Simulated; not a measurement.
Where the default PAW files enter, the runs use the earlier of the program's two default sets.

By LDA and PBEsol, the system below comes out a metal.

Here is the system:

```
Co
1.0
    2.47056     0.00000     0.00000
    0.00000     8.08823     0.00000
    1.23528     0.00000     2.13957
Co
4
Direct
  0.00000   0.00000   0.00000
  0.00000   0.50000   0.00000
  0.33333   0.75000   0.33333
  0.66667   0.25000   0.66667
```

Space group of this cell: P6_3/mmc. The cell is taken as given; by PBEsol its mean pressure is -6.2 GPa.

Signs of the converged moments (0: under 0.4 μB), in the order of the atoms: + + + +.

The current runs along the normal of the first two printed vectors, the (100) plane. All runs by the program, plane waves and PAW, without spin-orbit coupling; the base is PBEsol.

| run | mean pressure (GPa) | G/A, both spins (10¹⁵ S/m²) |
|---|---|---|
| base | -6.2 | 1.10 |
| all lengths scaled by 0.98 | 8.7 | 1.15 |
| all lengths scaled by 1.02 | -17.2 | 1.06 |
| lda in place of pbesol | -14.8 | 1.12 |
| lengths across the current scaled by 0.98, ions clamped | 3.2 | 1.15 |
| lengths across the current scaled by 1.02, ions clamped | -13.7 | 1.07 |
| lengths along the current scaled by 0.97, ions clamped | 1.0 | 1.12 |
| lengths along the current scaled by 1.03, ions clamped | -12.0 | (withheld) |

### Question
Fill in the missing entries.

### Answer

- lengths along the current scaled by 1.03, ions clamped, G/A, both spins (10¹⁵ S/m²): 1.08
